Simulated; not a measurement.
A periodic model of amorphous Si30O60 on polar orthorhombic ZrO2 (001): the first 120 atoms (O80Zr40) started as the crystal, and the film has two interfaces. The film was packed at random, melted and quenched on the CHGNet potential while the crystal's atoms were held, annealed with the faces free, and all was then relaxed with DFT. O atoms were pushed apart under 1.9 Å during the dynamics, to hinder bonds among them. The hot cell started wider than the set density and was brought back towards it in steps. It is the lowest in DFT energy of 8 quenches. It is a model cell: composition and starting density were chosen by hand. No dispersion term was used. The lateral cell is the crystal's; c was relaxed. The relaxation (PBE, scalar-relativistic without spin-orbit coupling (plane waves to 420 eV, PAW)) ran on the zone centre alone; on a 2×2×1 Γ-centred mesh force components of up to 0.06 eV/Å and stress components of up to 1.1 GPa stay. No test for moments was completed at PBE. It is one small, fast-quenched sample.

```xyz
210
Lattice="10.6476 0.0000 0.0000 0.0000 10.1959 0.0000 0.0000 0.0000 26.2024" Properties=species:S:1:pos:R:3 pbc="T T T"
O      1.6973     1.9870     0.2732
O      4.0494     1.9609     0.3268
O      1.5061     7.3182     0.2282
O      3.9029     6.9036     0.4232
O      7.4235     3.9181    25.7708
O      9.4756     1.9894     0.3146
O      6.5575     7.2600     0.3178
O      9.5322     6.6855     0.3365
O      5.0025     4.5231     0.3187
O      1.7388     9.9870     1.0961
O      4.1796     9.8529     0.9528
O      2.0010     4.9306     0.5938
O     10.0829     4.2187     1.8630
O      7.0992     1.0185     0.4823
O      9.3523     9.8649     1.0954
O      7.6099     5.3845     2.0217
O      1.4436     2.4691     2.7697
O      4.0293     2.1242     2.8868
O      1.4797     7.4954     2.8755
O      4.1967     7.2633     2.8866
O      6.5536     2.7918     2.5719
O      9.2284     2.0104     2.8905
O      6.7848     7.7304     2.8376
O      9.4847     7.2645     2.8726
O      3.4330     4.6099     3.1803
O      0.6268     0.1365     3.5715
O      3.3757     9.5863     3.6093
O      0.7832     5.2446     3.7649
O      8.7432     4.4016     4.4651
O      6.1270     0.1722     3.3696
O      8.6416     9.4759     4.3051
O      5.9196     5.3811     3.8623
O      1.2589     2.6680     5.3918
O      3.8930     2.2263     5.4265
O      1.3270     7.7158     5.4464
O      3.9675     7.2906     5.4425
O      6.5795     2.5473     5.2695
O      9.3651     2.0846     5.4435
O      6.6357     7.6908     5.4189
O      9.3338     7.1389     5.5090
O      4.5616     4.5931     6.0946
O      1.9848     0.2925     6.0712
O      4.6760     9.7067     6.0430
O      1.9424     5.3651     6.1866
O      9.9563     4.5226     7.0339
O      7.2800     0.3393     6.2048
O     10.1286     9.5551     6.3809
O      7.2785     5.3820     6.3124
O      1.4111     2.6674     8.0232
O      4.0743     2.3343     8.0303
O      1.3738     7.7952     8.0262
O      4.0303     7.3827     8.0031
O      6.7329     2.7919     7.8883
O      9.3124     2.2585     8.0082
O      6.6772     7.8717     7.9757
O      9.2921     7.3431     8.0939
O      3.2674     4.6903     8.7304
O      0.6922     0.3716     8.7095
O      3.3063     9.8086     8.4719
O      0.6480     5.5266     8.9203
O      8.6448     4.7209     9.5661
O      5.9518     0.4170     8.5908
O      8.5991     9.7872     8.5864
O      5.9955     5.4839     8.7044
O      1.1353     2.9662    10.7237
O      3.8961     2.4399    10.6904
O      1.1825     8.0180    10.6581
O      3.8306     7.4917    10.5956
O      6.5333     2.8104    10.4801
O      9.2472     2.3952    10.6485
O      6.4363     7.9288    10.5831
O      9.1551     7.4481    10.6824
O      4.4826     4.8949    11.2013
O      1.9833     0.6087    11.0939
O      4.4003     9.9688    10.8773
O      1.8508     5.6588    11.3189
O      9.7843     4.8669    12.2572
O      7.1270     0.3563    11.0013
O      9.7680     9.9351    11.0235
O      7.0543     5.6987    11.4438
Zr     2.9021     3.2989     1.4411
Zr     0.1725     1.1348     1.5856
Zr     2.9002     8.3464     1.6171
Zr     0.2104     6.1040     1.6485
Zr     8.1944     3.5085     1.3664
Zr     5.5186     1.1453     1.6355
Zr     8.2456     7.9115     1.1126
Zr     5.6353     6.1893     1.6217
Zr     5.1189     3.5718     4.1181
Zr     2.4853     1.1155     4.1641
Zr     5.2421     8.6140     4.1185
Zr     2.5430     6.2069     4.2274
Zr    10.4707     3.4607     3.9545
Zr     7.8691     1.0921     4.2036
Zr    10.4966     8.5709     4.2249
Zr     7.8074     6.2319     4.1232
Zr     2.8009     3.6037     6.7000
Zr     0.1944     1.2303     6.7348
Zr     2.8570     8.7076     6.6364
Zr     0.1612     6.3836     6.8618
Zr     8.1957     3.5968     6.4867
Zr     5.4740     1.2860     6.6898
Zr     8.2003     8.7477     6.6065
Zr     5.5196     6.3498     6.7060
Zr     5.1256     3.7568     9.2402
Zr     2.5382     1.3118     9.2472
Zr     5.0992     8.8354     9.1608
Zr     2.4533     6.4716     9.3208
Zr    10.4181     3.6997     9.1200
Zr     7.7727     1.3681     9.1885
Zr    10.3461     8.8490     9.2366
Zr     7.6978     6.5757     9.3956
Zr     2.7400     3.9457    11.6875
Zr     0.1105     1.2646    11.7783
Zr     2.6603     8.9941    11.7334
Zr     0.0572     6.5800    11.9942
Zr     8.1403     3.9865    11.5478
Zr     5.4912     1.2884    11.6405
Zr     8.0379     8.9153    11.9683
Zr     5.2962     6.6607    11.9054
Si     3.0749     6.8791    23.1071
Si     4.8173     8.6341    16.9835
Si     7.4060     4.6121    17.0470
Si     6.2854     7.8872    20.4277
Si     9.2206     0.6228    14.5325
Si     0.1770     7.7759    22.4472
Si     6.9833     6.1255    22.9981
Si     5.4832     1.8095    23.1613
Si     5.1910     9.0139    13.8499
Si     0.1171     2.2127    21.3836
Si     0.6156     8.3073    19.5362
Si     3.4212     6.6887    20.0500
Si     8.5593     0.6208    25.9916
Si     0.7686     1.1437    18.4772
Si     8.8041     6.4801    18.9481
Si     3.8498     9.6274    23.7341
Si     9.4020     5.0508    21.5420
Si     3.9536     4.2689    14.8009
Si     8.6370     1.7232    17.3058
Si     0.2245     8.6414    13.9142
Si     2.6060     6.2005    25.9187
Si     8.2839     0.9361    22.8624
Si     6.4236     0.0866    18.7463
Si     2.8784     0.6972     0.1612
Si     6.2994     3.9707    14.3601
Si     3.0011     1.1950    21.6150
Si     5.9370     4.1986    25.1689
Si     8.4637     8.5842    23.9310
Si     4.3964     5.5065    17.4996
Si     3.5507     0.6865    18.5155
O      6.4299     9.5356    20.2242
O      9.5567     8.0206    13.0929
O      5.8639     4.7773    17.6027
O      2.8426     5.8117    24.3469
O      8.7021     1.1704    24.4081
O      7.8439     0.8084    18.4152
O      7.5193     7.2633    19.5661
O      1.0751     7.2380    13.7347
O      4.7651     7.6078    19.8612
O      8.1453     0.0204    13.4796
O      8.1412     9.1739    25.4247
O     10.1202     1.6843    13.6314
O      3.4006     6.1992    21.6353
O     10.0717     8.5346    23.6620
O      8.3603     1.2880    15.7546
O      0.3500     2.0104    19.7873
O     10.2995     3.7235    21.7577
O      5.2324     0.3025    23.7921
O     10.2375     6.2909    22.1658
O      0.0977     8.6251    21.0523
O      1.1377     9.7079    13.0473
O      0.7570     9.7210    18.7459
O      1.6884     7.6666    22.9475
O      4.9258     9.0198    15.4238
O     10.1181     7.4320    18.7464
O      7.3867     4.5695    15.3996
O      6.3057     7.1324    21.8778
O      3.9773     8.1349    13.1130
O      3.0824     0.7286    20.0665
O     10.2552     1.5670    17.4177
O      4.1299     8.0131    23.6764
O      6.2336     9.0798    17.6473
O      5.1477     1.1446    18.5483
O      3.5060     4.8344    16.2620
O      3.0687     9.9545    22.3529
O      8.0835     3.2329    17.5630
O      7.9126     7.0797    23.9062
O      5.3740     2.9039    24.3425
O      8.3408     5.8623    17.5059
O      5.1652     5.2280    13.9781
O      7.9283     5.0024    22.2541
O      5.1709     0.3785    13.3790
O      6.4357     8.1015    13.2312
O      3.6132     5.4557    18.9477
O      3.5915     9.4415    17.7169
O      9.2022     5.2443    19.9328
O      5.0858     3.0719    15.0440
O      2.2711     1.5098    17.8482
O      1.6030     1.9406    22.0212
O      2.0455     7.4869    19.6439
O      6.9655     1.8269    22.4600
O      9.5587     1.2428    21.8920
O      7.8673     9.5391    22.7437
O      5.9279     5.3829    23.9915
O      6.9401     3.2335    13.0857
O      4.5831     7.0441    17.0414
O      2.8224     3.8842    13.7102
O     10.2076     9.5707    15.1004
O      4.2961     2.0997    22.0539
O      2.8552    10.1593    24.9075
```

Bonds are counted up to O-O 1.58 Å, O-Zr 2.56 Å, O-Si 1.98 Å, Zr-Zr 3.41 Å, Zr-Si 2.93 Å, Si-Si 2.60 Å. Two cations that share two anions don't count as bonded, nor two that share one unless they lie closer than Zr-Zr 3.32 Å, Zr-Si 2.85 Å, Si-Si 2.38 Å. Bonds from atoms of the crystal to atoms of the film: 16 Zr-O, 12 O-Si.

At PBE the highest filled and lowest empty level of the cell lie 3.28 eV apart on a 2×2×1 Γ-centred mesh and 3.30 eV at the zone centre alone. Single points at the zone centre follow on the same geometry (r2SCAN at 500 eV). Shares are charges in the atoms' smoothed Voronoi cells, summed over 1 Å slices within the crystal's planes.

What gap do r2SCAN give at the zone centre, and where do the two edge levels lie?


```json
[
 {"functional": "PBE", "gap at the zone centre (eV)": "3.30", "share of the highest filled level in the crystal's slices": "0.99", "share of the lowest empty level there": "0.93"},
 {"functional": "r2SCAN", "gap at the zone centre (eV)": "3.71", "share of the highest filled level in the crystal's slices": "0.99", "share of the lowest empty level there": "0.93"}
]
```
At r2SCAN the highest filled level lies in the crystal and the lowest empty one in the crystal. With both there, this is a gap of the thin crystal layer with its faces, not of the bulk crystal.
